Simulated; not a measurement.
A structure of tetragonal BaTiO3 strained to cubic SrTiO3 (strained as in a stack) off equilibrium:

```yaml
crystal:
  lattice:
    - [3.93679, 0.00000, 0.00000]
    - [0.00000, 3.93679, 0.00000]
    - [0.00000, 0.00000, 4.22812]
  atoms:
    - { symbol: Ba, position: [0.00000, 0.00000, 0.00875] }
    - { symbol: Ti, position: [0.50000, 0.50000, 0.52597] }
    - { symbol: O, position: [0.50000, 0.50000, 0.95708] }
    - { symbol: O, position: [0.00000, 0.50000, 0.47760] }
    - { symbol: O, position: [0.50000, 0.00000, 0.47760] }
```

Level of theory: PBE (plane waves to 420 eV, PAW). Spin–orbit coupling is left out; the runs are not spin-polarised. Its k-point mesh 7×7×6, Fermi–Dirac width 0.01 eV.

Q: What forces act on the atoms (eV/Å, in the order given), and what is the pressure?

A: 
```json
[
 {"atom": "Ba1", "Fx": "0.000", "Fy": "0.000", "Fz": "-0.001"},
 {"atom": "Ti2", "Fx": "0.000", "Fy": "0.000", "Fz": "0.132"},
 {"atom": "O3", "Fx": "0.000", "Fy": "0.000", "Fz": "-0.066"},
 {"atom": "O4", "Fx": "0.000", "Fy": "0.000", "Fz": "-0.032"},
 {"atom": "O5", "Fx": "0.000", "Fy": "0.000", "Fz": "-0.032"}
]
```

Pressure: 3.10 GPa.
